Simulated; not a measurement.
# PtSe2: response to strain

Base system: PtSe$_{2}$ in the CdI2 type structure (space group P-3m1, No. 164; a = 3.7385 Å, c = 4.6350 Å; layered; relaxed with 0.1 eV smearing). Axes: x lies along a and z along c of the hexagonal cell.

Strains are applied to the cell and any free atomic positions relax.

Level of theory: PBEsol-D3(BJ), without spin-orbit coupling.

Notes on the quantities. pressure: mean of the normal stresses, compression positive.

| change | shortest interatomic distance | pressure |
|---|---|---|
| base | 4.724 bohr | 0.0 GPa |
| uniaxial strain ε_zz = −3.00 % | 4.708 bohr | 2.4 GPa |
| uniaxial strain ε_zz = −2.50 % | 4.711 bohr | 2.0 GPa |
| uniaxial strain ε_zz = −2.00 % | 4.714 bohr | 1.5 GPa |
| uniaxial strain ε_zz = −1.00 % | 4.719 bohr | 0.7 GPa |
| uniaxial strain ε_zz = +0.50 % | 4.726 bohr | -0.3 GPa |
| uniaxial strain ε_zz = +1.00 % | 4.728 bohr | ___ |
| uniaxial strain ε_zz = +1.50 % | 4.730 bohr | -1.0 GPa |
| uniaxial strain ε_zz = +2.00 % | ___ | -1.2 GPa |
| uniaxial strain ε_zz = +2.50 % | 4.734 bohr | -1.5 GPa |

Problem. Fill in the withheld entries from the trend.

Solution. 
- uniaxial strain ε_zz = +1.00 %, pressure: -0.7 GPa
- uniaxial strain ε_zz = +2.00 %, shortest interatomic distance: 4.732 bohr

No phonon test of stability was made. The final runs are not spin-polarised.
